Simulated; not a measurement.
Structure of liquid or glassy (it is in mid-quench) Si$_{24}$N$_{32}$ (periodic cell): The frame is taken from the quench, at a set temperature of 1485 K (mean kinetic temperature of the ramp that ends there 1667 K), run with the CHGNet potential and a short-range wall. N atoms were pushed apart under 1.9 Å during the dynamics, to hinder bonds among them. The volume is set by the preparation, not predicted. It is a model cell: composition and starting density were chosen by hand, and all elements were melted together. The stretch lasted under a few ps.

```yaml
crystal:
  lattice:
    - [8.46068, 0.00000, 0.00000]
    - [0.00000, 8.46068, 0.00000]
    - [0.00000, 0.00000, 8.46068]
  atoms:
    - { symbol: Si, position: [0.52966, 0.23428, 0.80912] }
    - { symbol: Si, position: [0.50194, 0.87685, 0.85812] }
    - { symbol: Si, position: [0.89947, 0.42811, 0.54020] }
    - { symbol: Si, position: [0.52308, 0.15433, 0.05708] }
    - { symbol: Si, position: [0.49944, 0.42272, 0.56000] }
    - { symbol: Si, position: [0.37633, 0.02598, 0.55915] }
    - { symbol: Si, position: [0.39284, 0.56030, 0.78935] }
    - { symbol: Si, position: [0.46500, 0.47949, 0.18532] }
    - { symbol: Si, position: [0.53422, 0.76213, 0.43725] }
    - { symbol: Si, position: [0.71991, 0.24117, 0.35265] }
    - { symbol: Si, position: [0.21370, 0.87862, 0.35624] }
    - { symbol: Si, position: [0.18184, 0.81107, 0.71484] }
    - { symbol: Si, position: [0.90937, 0.45570, 0.19072] }
    - { symbol: Si, position: [0.64863, 0.68975, 0.07880] }
    - { symbol: Si, position: [0.04533, 0.12680, 0.68298] }
    - { symbol: Si, position: [0.87550, 0.06326, 0.91663] }
    - { symbol: Si, position: [0.19729, 0.31290, 0.92565] }
    - { symbol: Si, position: [0.81018, 0.73440, 0.76078] }
    - { symbol: Si, position: [0.19004, 0.25465, 0.41576] }
    - { symbol: Si, position: [0.00452, 0.76817, 0.06914] }
    - { symbol: Si, position: [0.02297, 0.53474, 0.84823] }
    - { symbol: Si, position: [0.17441, 0.60223, 0.35523] }
    - { symbol: Si, position: [0.93971, 0.05276, 0.24879] }
    - { symbol: Si, position: [0.72205, 0.97032, 0.59267] }
    - { symbol: N, position: [0.14356, 0.07054, 0.30171] }
    - { symbol: N, position: [0.55384, 0.64695, 0.26686] }
    - { symbol: N, position: [0.22008, 0.45371, 0.78003] }
    - { symbol: N, position: [0.56542, 0.28922, 0.23629] }
    - { symbol: N, position: [0.87629, 0.25458, 0.22839] }
    - { symbol: N, position: [0.90063, 0.54572, 0.70422] }
    - { symbol: N, position: [0.27694, 0.43526, 0.27453] }
    - { symbol: N, position: [0.18322, 0.74774, 0.50743] }
    - { symbol: N, position: [0.06448, 0.44500, 0.02271] }
    - { symbol: N, position: [0.70650, 0.36208, 0.49618] }
    - { symbol: N, position: [0.44773, 0.62100, 0.55778] }
    - { symbol: N, position: [0.99210, 0.50038, 0.36722] }
    - { symbol: N, position: [0.46385, 0.95716, 0.04851] }
    - { symbol: N, position: [0.69648, 0.18243, 0.91499] }
    - { symbol: N, position: [0.87826, 0.00245, 0.73364] }
    - { symbol: N, position: [0.15308, 0.74266, 0.19823] }
    - { symbol: N, position: [0.92674, 0.95784, 0.06932] }
    - { symbol: N, position: [0.70082, 0.77428, 0.58289] }
    - { symbol: N, position: [0.84742, 0.64780, 0.10080] }
    - { symbol: N, position: [0.48860, 0.55842, 0.00611] }
    - { symbol: N, position: [0.52375, 0.03822, 0.71498] }
    - { symbol: N, position: [0.53936, 0.43444, 0.74509] }
    - { symbol: N, position: [0.77929, 0.05272, 0.40270] }
    - { symbol: N, position: [0.36382, 0.24264, 0.94443] }
    - { symbol: N, position: [0.20765, 0.99915, 0.70561] }
    - { symbol: N, position: [0.68124, 0.79519, 0.88963] }
    - { symbol: N, position: [0.42161, 0.92895, 0.38829] }
    - { symbol: N, position: [0.04675, 0.18455, 0.85753] }
    - { symbol: N, position: [0.34257, 0.75871, 0.81800] }
    - { symbol: N, position: [0.38395, 0.24189, 0.53980] }
    - { symbol: N, position: [0.00585, 0.73236, 0.83883] }
    - { symbol: N, position: [0.02336, 0.27610, 0.54738] }
```

Level of theory: PBE, scalar-relativistic without spin-orbit coupling (plane waves to 420 eV, PAW). Sampling: one k-point at (1/4, 1/4, 1/4); Fermi-Dirac width 0.1 eV; no spin polarisation.

Problem. What static pressure (without the ions' kinetic part) does the frame have on this sampling and cutoff?

Solution. 5.85 GPa

Problem. Give the DFT forces beside those of the CHGNet potential, and the mean absolute difference of the components.

Solution. 
```
atom     Fx     Fy     Fz  Fx CHGNet  Fy CHGNet  Fz CHGNet
----  -----  -----  -----  ---------  ---------  ---------
Si1    0.46   2.27  -1.66       0.11       1.63      -0.22
Si2   -1.76   2.34   3.65      -1.57       1.73       2.43
Si3   -2.03   1.62  -0.63      -1.49       1.64      -0.40
Si4    0.08  -1.71   4.03       0.36      -0.24       1.34
Si5    1.80   0.07  -4.20       1.36      -0.76      -2.93
Si6    0.88   4.70   3.47       0.09       3.22       2.55
Si7    0.11   1.02   2.14       0.38       1.18       1.67
Si8   -0.53  -2.10   1.74      -0.66      -1.80       1.58
Si9    0.79  -4.81   0.67       0.42      -3.13       0.56
Si10  -1.04  -1.97  -3.02      -0.26      -1.55      -2.39
Si11   0.72   1.66  -3.13       0.60       1.07      -2.35
Si12  -0.96  -3.87  -0.47      -1.08      -3.16      -0.35
Si13   3.46  -0.66  -3.22       2.59      -0.51      -2.69
Si14  -3.14  -0.25  -1.04      -1.97      -0.39      -0.91
Si15  -0.49  -1.85  -2.37      -0.68      -1.57      -1.93
Si16  -1.69   6.16  -0.18      -0.90       5.05      -0.67
Si17  -6.23   1.95  -1.03      -6.13       1.44      -0.79
Si18   0.71  -2.27  -4.13       1.29      -1.80      -2.95
Si19   1.98   2.14  -0.99       1.81       1.39      -0.67
Si20  -0.11   0.22  -1.55      -0.56       0.19      -1.50
Si21   5.04  -3.36   0.65       4.27      -2.72       0.70
Si22  -1.77  -3.05  -0.93      -1.13      -1.93      -0.74
Si23  -1.10   3.70   1.11      -0.58       2.63       1.02
Si24   1.84   2.24  -0.24       1.19       2.08       0.01
N25   -0.40  -0.44   1.84      -0.42      -0.30       1.41
N26    1.92   2.00   0.76       1.46       1.55       0.21
N27   -1.85   2.00  -0.41      -1.62       2.01      -0.57
N28   -2.55  -0.67  -3.63      -2.64      -0.71      -3.45
N29    0.89   0.09  -1.51       0.55       0.24      -1.50
N30   -4.26  -1.62  -3.33      -4.17      -1.74      -3.14
N31   -0.69   0.18   2.15      -0.18       0.09       2.18
N32   -2.08   0.19   0.20      -1.65       0.01       0.23
N33   -2.18   0.46   2.77      -1.96       0.25       1.87
N34   -0.17   2.68   2.95      -0.23       2.88       2.82
N35   -0.93  -2.31  -0.63      -0.82      -1.28      -0.74
N36   -0.25   1.99   1.40      -0.32       1.92       1.57
N37    1.47   0.43  -0.60       1.43       0.58      -0.71
N38   -1.14  -0.04   2.12      -0.92      -0.24       2.56
N39   -1.29  -1.95  -5.55      -1.33      -2.23      -5.14
N40    1.18   1.58   2.61       1.31       1.43       2.22
N41    0.74  -1.46   3.18       0.70      -1.24       2.65
N42    0.09   1.40  -1.58       0.47       1.15      -1.75
N43   -1.06  -2.68   1.44      -0.75      -2.35       1.43
N44    0.72   0.80  -0.87       0.75       0.53      -1.15
N45    1.39  -1.52  -3.00       1.08      -1.32      -2.22
N46    1.86  -4.30   2.46       1.29      -3.37       2.69
N47   -0.26  -2.22   1.12      -0.02      -2.22       0.95
N48    8.28  -3.16   1.53       7.44      -3.19       1.51
N49    1.04   3.67  -4.50       0.88       2.40      -3.74
N50   -0.72  -0.87   2.34      -0.94      -0.55       2.56
N51   -0.44  -0.42   1.15      -0.36      -0.39       1.09
N52   -0.81   2.05   6.65      -0.59       2.01       5.87
N53    0.45  -0.47  -0.53       0.48      -0.84      -0.41
N54   -3.19  -1.46  -1.98      -2.35      -0.68      -1.91
N55    3.92   5.33   3.15       3.31       4.82       2.72
N56    3.29  -3.46  -0.35       2.67      -2.88      -0.45
```
(forces in eV/Å)
Mean absolute difference 0.403 eV/Å against an r.m.s. DFT component of 2.38 eV/Å.
